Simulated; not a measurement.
Start from ZrS₂ in the CdI2 type structure (space group P-3m1, No. 164; a = 3.6348 Å, c = 5.7197 Å; layered, stacked along the Cartesian z axis). Axes: x lies along a and z along c of the hexagonal cell.

It is then changed as follows: the cell is stretched by 4.32 % along y with no lateral relaxation; the atoms relax in the strained cell.

Levels (PAW): PBE-D3(BJ) (420 eV, scalar-relativistic without spin-orbit coupling); PBE+SOC (420 eV, noncollinear with spin-orbit coupling).

The geometry is relaxed with PBE-D3(BJ).

| Quantity | Value |
|---|---|
| PBE-D3(BJ) width of the top valence band | 1.86 eV |
| PBE-D3(BJ) valence-band top at Γ | 0.00, -0.24, -0.47 eV |
| PBE-D3(BJ) lowest conduction level above the VBM at special points | M₂ 0.74 eV; L₂ 0.85 eV; V₂ 0.94 eV; Y₂ 0.97 eV |
| PBE-D3(BJ) smallest direct gap | 1.17 eV |

Task: Predict the width of the top valence band, valence-band top at Γ, lowest conduction level above the VBM at special points and smallest direct gap from PBE+SOC.

Result: The width of the top valence band hardly moves (1.86 eV against 1.87 eV); the valence-band top at Γ (three highest Kramers pairs, from the VBM) becomes 0.00, -0.24, -0.49 eV (PBE-D3(BJ): 0.00, -0.24, -0.47 eV); the lowest conduction level above the VBM at special points changes from M₂ 0.74 eV; L₂ 0.85 eV; V₂ 0.94 eV; Y₂ 0.97 eV to M₂ 0.73 eV; L₂ 0.85 eV; V₂ 0.94 eV; Y₂ 0.97 eV; the smallest direct gap hardly moves (1.17 eV against 1.16 eV).

Single points use the geometry relaxed with PBE-D3(BJ). Differences between runs with and without spin-orbit coupling are approximate. No phonon test of stability was made. Labels are those of the standard path for the cell's own space group.
